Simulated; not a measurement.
The reference is GaSe in the beta-GaS type structure (space group P6_3/mmc, No. 194; layered, stacked along the Cartesian z axis).

```
GaSe
1.0
    3.75297     0.00000     0.00000
   -1.87649     3.25017     0.00000
    0.00000     0.00000    16.11763
Ga Se
4 4
Direct
  0.33333   0.66667   0.17456
  0.66667   0.33333   0.67456
  0.66667   0.33333   0.82544
  0.33333   0.66667   0.32544
  0.33333   0.66667   0.60266
  0.66667   0.33333   0.10266
  0.66667   0.33333   0.39734
  0.33333   0.66667   0.89734
```

Method: r2SCAN+rVV10 (PAW; 500 eV plane waves; no spin-orbit coupling), earlier PAW set.

Base values:

* **Lattice parameter a**: 7.092 bohr
* **Smallest direct gap**: 1.47 eV
* **Hole mass**: 0.12 mₑ along c, 1.8 mₑ across (at Γ)
* **Band gap**: 1.47 eV
* **Gap character**: direct at Γ

Modification: cell and atoms relaxed at a pressure of 4.5 GPa.

**Question.** Estimate the effect on the lattice parameter a.

**Answer.** The lattice parameter a falls by 0.157 bohr, from 7.092 bohr to 6.935 bohr.

**Question.** What happens to the smallest direct gap?

**Answer.** The smallest direct gap goes up by 0.17 eV, from 1.47 eV to 1.64 eV.

**Question.** Estimate the effect on the hole mass.

**Answer.** The hole mass changes from 0.12 mₑ along c, 1.8 mₑ across (at Γ) to 0.10 mₑ along c, 1.3 mₑ across (at Γ).

**Question.** What happens to the band gap?

**Answer.** The band gap shrinks by 0.38 eV to 1.09 eV.

**Question.** What does the calculation give for the gap character after the change?

**Answer.** The gap character changes from direct at Γ to indirect, Γ → K.

Load acts through the strain it causes; cell and atoms are relaxed under it. Effective masses come from finite differences of ±0.01 Å⁻¹. Stability against distortions was not tested.
